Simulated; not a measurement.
Start from CaSe in the rock salt structure (space group Fm-3m, No. 225).

```yaml
crystal:
  lattice:
    - [0.00000, 2.93425, 2.93425]
    - [2.93425, 0.00000, 2.93425]
    - [2.93425, 2.93425, 0.00000]
  atoms:
    - { symbol: Ca, position: [0.00000, 0.00000, 0.00000] }
    - { symbol: Se, position: [0.50000, 0.50000, 0.50000] }
```

Cartesian axes are those of the cell as printed.

The values are results of PBEsol (plane waves to 420 eV, PAW, no spin-orbit coupling), not measurements.

For the base:

| Quantity | Result |
|---|---|
| Band gap | 1.88 eV |
| Smallest direct gap | 2.85 eV |
| Shortest interatomic distance | 2.934 Å |

Modification: the cell is compressed by 2.50 % along z with no lateral relaxation; the atoms relax in the strained cell.

### Question
Estimate the effect on the band gap, stress, energy relative to the base, smallest direct gap and shortest interatomic distance.

### Answer
The band gap shrinks by 0.09 eV (1.88 eV → 1.79 eV); the stress (xx, yy, zz, yz, xz, xy; compression positive) amounts to (0.48, 0.48, 3.46, 0.00, 0.00, 0.00) GPa; the energy grows by 6.5 meV/atom; the smallest direct gap falls by 0.095 eV, from 2.85 eV to 2.75 eV; the shortest interatomic distance shrinks by 0.073 Å (2.934 Å → 2.861 Å).

No phonon test of stability was made.

The program is a first-principles code.
